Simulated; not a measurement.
BP: pressure series

The parent structure is BP in the zinc blende structure (space group F-43m, No. 216; a = 4.520 Å).

Cell and atoms are relaxed at each pressure.

The values are results of an electronic-structure code, PBEsol, PAW, cutoff 420 eV, no SOC, not measurements.

Notes on the quantities. hole mass: degenerate bands, along [100].

```json
[
 {"variant": "base", "electron mass": "1.3 mₑ along k, 0.22 mₑ across (off the special points)", "smallest direct gap": "3.38 eV", "hole mass": "0.25, 0.25, 0.34 mₑ (at Γ)", "shortest interatomic distance": "195.7 pm", "width of the top valence band": "5.60 eV"},
 {"variant": "pressure −2 GPa", "electron mass": "1.3 mₑ along k, 0.22 mₑ across (off the special points)", "smallest direct gap": "___", "hole mass": "0.25, 0.25, 0.34 mₑ (at Γ)", "shortest interatomic distance": "___", "width of the top valence band": "___"},
 {"variant": "pressure −1 GPa", "electron mass": "1.3 mₑ along k, 0.22 mₑ across (off the special points)", "smallest direct gap": "3.37 eV", "hole mass": "0.25, 0.25, 0.34 mₑ (at Γ)", "shortest interatomic distance": "196.1 pm", "width of the top valence band": "5.56 eV"},
 {"variant": "pressure 0.9 GPa", "electron mass": "1.3 mₑ along k, 0.22 mₑ across (off the special points)", "smallest direct gap": "3.39 eV", "hole mass": "0.25, 0.25, 0.35 mₑ (at Γ)", "shortest interatomic distance": "195.4 pm", "width of the top valence band": "5.63 eV"},
 {"variant": "pressure 2.1 GPa", "electron mass": "1.3 mₑ along k, 0.22 mₑ across (off the special points)", "smallest direct gap": "3.40 eV", "hole mass": "0.25, 0.25, 0.35 mₑ (at Γ)", "shortest interatomic distance": "194.9 pm", "width of the top valence band": "5.67 eV"},
 {"variant": "pressure 4.5 GPa", "electron mass": "1.3 mₑ along k, 0.22 mₑ across (off the special points)", "smallest direct gap": "3.42 eV", "hole mass": "0.25, 0.25, 0.36 mₑ (at Γ)", "shortest interatomic distance": "194.1 pm", "width of the top valence band": "5.75 eV"},
 {"variant": "pressure 9 GPa", "electron mass": "1.3 mₑ along k, 0.22 mₑ across (off the special points)", "smallest direct gap": "3.46 eV", "hole mass": "0.25, 0.25, 0.37 mₑ (at Γ)", "shortest interatomic distance": "192.6 pm", "width of the top valence band": "5.89 eV"},
 {"variant": "pressure 15 GPa", "electron mass": "1.4 mₑ along k, 0.22 mₑ across (off the special points)", "smallest direct gap": "3.51 eV", "hole mass": "0.24, 0.24, 0.39 mₑ (at Γ)", "shortest interatomic distance": "190.8 pm", "width of the top valence band": "6.06 eV"},
 {"variant": "pressure 22.5 GPa", "electron mass": "2.2 mₑ along k, 0.22 mₑ across (off the special points)", "smallest direct gap": "3.58 eV", "hole mass": "0.24, 0.24, 0.40 mₑ (at Γ)", "shortest interatomic distance": "188.8 pm", "width of the top valence band": "6.25 eV"},
 {"variant": "pressure 30 GPa", "electron mass": "2.3 mₑ along k, 0.22 mₑ across (off the special points)", "smallest direct gap": "3.64 eV", "hole mass": "0.24, 0.24, 0.44 mₑ (at Γ)", "shortest interatomic distance": "187.0 pm", "width of the top valence band": "6.43 eV"}
]
```

**Question.** Some entries are withheld; estimate them.

**Answer.** 
- pressure −2 GPa, smallest direct gap: 3.36 eV
- pressure −2 GPa, shortest interatomic distance: 196.5 pm
- pressure −2 GPa, width of the top valence band: 5.53 eV

Load acts through the strain it causes; cell and atoms are relaxed under it. Masses are band curvatures over ±0.01 Å⁻¹ around the edge. The conduction band edge is located only to the nearest point of a coarse k-path, so the jump of the electron mass along k between 15 and 22.5 GPa probably comes from a change of that point and shouldn't be read as an effect of pressure. Along k means along the line from Γ to the band edge. Stability against distortions was not tested. Competing high-pressure phases were not computed.
